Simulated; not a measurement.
Related cells compared by their size of the site moment on Os.

Cell A: a sheet of composition Os, 1 atom, square cell of 2.42 Å (5.9 Å²), symmetry P4/mmm, 0.0 Å thick under 16 Å of vacuum, in-plane vectors relaxed; planes from bottom to top: Os; a model cell; spin state with PBE: no moments, k-point mesh 24×24×1.
```xyz
1
Lattice="2.4246 0.0000 0.0000 0.0000 2.4246 0.0000 0.0000 0.0000 16.0000" Properties=species:S:1:pos:R:3 pbc="T T T"
Os     0.0000     0.0000     8.0000
```

Cell B: a sheet of composition Os3, 3 atoms, hexagonal cell of 4.88 Å (20.6 Å²), symmetry P6/mmm, 0.0 Å thick under 16 Å of vacuum, in-plane vectors relaxed; planes from bottom to top: Os3, all atoms in one plane; a model cell; spin state with PBE: parallel moments, net moment 1.4 μB a cell, k-point mesh 18×18×1.
```yaml
crystal:
  lattice:
    - [4.87537, 0.00000, 0.00000]
    - [-2.43769, 4.22220, 0.00000]
    - [0.00000, 0.00000, 16.00000]
  atoms:
    - { symbol: Os, position: [0.50000, 0.00000, 0.50000] }
    - { symbol: Os, position: [0.00000, 0.50000, 0.50000] }
    - { symbol: Os, position: [0.50000, 0.50000, 0.50000] }
```

Cell C: a sheet of composition Os, 1 atom, hexagonal cell of 2.56 Å (5.7 Å²), symmetry P6/mmm, 0.0 Å thick under 16 Å of vacuum, in-plane vectors relaxed; planes from bottom to top: Os; a model cell; spin state with PBE: net moment 0.6 μB a cell, k-point mesh 30×30×1.
```yaml
crystal:
  lattice:
    - [2.56044, 0.00000, 0.00000]
    - [-1.28022, 2.21741, 0.00000]
    - [0.00000, 0.00000, 16.00000]
  atoms:
    - { symbol: Os, position: [0.00000, 0.00000, 0.50000] }
```

Plane-wave PAW calculations with the program, its PAW set soft_1, cutoff 500 eV. The structures are at rest with PBE; other levels are single points on them. Neutral cells; Fermi-Dirac smearing of at most 0.10 eV in the solids, energies taken to zero width. The lattices are those relaxed with PBE, so at other levels the solids can be strained. Spin-orbit coupling is left out. No search over spin orders was made beyond those shown. A dispersion term ran beside these levels; it doesn't touch the electrons. Spin density integrated in a sphere around each atom; mean over the atoms, with the range where they differ.

Values (μB):

```
system  r2SCAN
------  ------
A         0.00
B         0.54
C         0.53
```

With r2SCAN the value is lowest for A, which has no moment; B and C are too close to rank.
